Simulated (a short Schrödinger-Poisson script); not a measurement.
MOS inversion layer, ZrO2 on p-type Si(100)

Structure: MOS inversion layer, ZrO2 on p-type Si(100), at 400 K.

| layer | material | thickness (nm) | Na (cm⁻³) |
|---|---|---|---|
| 1 | ZrO2 | 2.1 | - |
| 2 | Si | 680 | 4e17 |

Constants are typed, rounded textbook-type inputs, not results; the design itself was drawn at random and stands for no fabricated device. ZrO2: permittivity 25, conduction-band edge (eV) 1.45, gap (eV) 5.7, electron mass (mₑ) 0.3. Si: permittivity 11.7, conduction-band edge (eV) 0, gap (eV) 1.124, Nv at 300 K (cm⁻³) 3.1e19.

Channel valleys (confinement mass, in-plane density-of-states mass, number): Δ2 0.916, 0.19, 2; Δ4 0.19, 0.417, 4. At the gate the conduction-band edge of layer 1 lies 1.93 eV − eVg above the Fermi level of the channel; the field vanishes at the back. Gaps are held at their typed values at every temperature. Mesh 0.03 nm at interfaces.

From a short Schrödinger-Poisson script (our own, NumPy): 1D Poisson equation in equilibrium, electrons quantum, Hartree (BenDaniel-Duke, 12 states a valley, the channel's in-plane mass for all, wave functions ending at the dielectric), parabolic valleys, classical holes, full ionisation, no traps, pinning or gate leakage.

```tsv
Vg (V)	electrons (cm⁻²)	C (μF/cm²)	Δ2 E0 (meV)	Δ2 E1 (meV)	Δ4 E0 (meV)	Δ4 E1 (meV)
0.25	8.40e8	0.222	333.0	387.4	383.2	472.1
0.3	3.20e9	0.224	286.0	341.8	337.5	428.8
0.35	1.22e10	0.253	239.0	296.3	291.8	385.6
0.4	4.52e10	0.375	192.8	251.6	247.0	343.1
0.45	1.55e11	0.738	149.2	209.8	205.2	303.6
0.5	4.41e11	1.42	111.3	174.8	170.1	271.2
0.55	9.75e11	2.19	81.2	148.9	144.2	248.1
0.6	1.74e12	2.82	57.9	130.6	125.9	232.8
0.65	2.69e12	3.30	39.3	117.4	112.7	222.5
0.7	3.77e12	3.67	23.7	107.4	102.8	215.2
0.75	4.96e12	3.96	10.2	99.6	95.0	209.9
0.8	6.23e12	4.20	-1.9	93.1	88.6	205.8
0.85	7.57e12	4.39	-13.0	87.6	83.2	202.5
0.9	8.96e12	4.56	-23.3	82.8	78.4	199.8
0.95	1.04e13	4.69	-33.1	78.5	74.1	197.6
1	1.19e13	4.81	-42.4	74.6	70.2	195.6
1.05	1.34e13	4.91	-51.4	71.0	66.6	193.8
1.1	1.50e13	5.01	-60.2	67.6	63.2	192.3
1.15	1.65e13	5.09	-68.8	64.4	60.0	190.9
1.2	1.81e13	5.16	-77.2	61.4	57.0	189.7
1.25	1.97e13	5.22	-85.4	58.5	54.0	188.5
```

Subbands count from the Fermi level.
